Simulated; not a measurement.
End structure of the (0001) surface of rhombohedral Bi in its 1x1 cell, outermost plane spacing 2.24 Å in the ideal cut:

```
CELL_PARAMETERS angstrom
      4.53281     0.00000     0.00000
     -2.26641     3.92553     0.00000
      0.00000     0.00000    26.50000
ATOMIC_POSITIONS crystal
  Bi 0.00000 0.00000 0.31911
  Bi 0.66667 0.33333 0.38069
  Bi 0.33333 0.66667 0.46954
  Bi 0.00000 0.00000 0.53046
  Bi 0.66667 0.33333 0.61931
  Bi 0.33333 0.66667 0.68089
```

Set-up: 6 atoms, 10.0 Å thick at the start (thin: gaps and levels are the slab's own); mesh 10x10x1; 0.1 eV smearing; dipole correction on; all atoms relaxed; symmetry of the start imposed; no spin, no spin-orbit, no U.

Task: What surface energy (mean of both faces) does PBE with D3(BJ) dispersion give?

Result: 0.42 J/m²

Task: Estimate the work function of the top face that PBE with D3(BJ) dispersion returns for this input.

Result: 4.03 eV
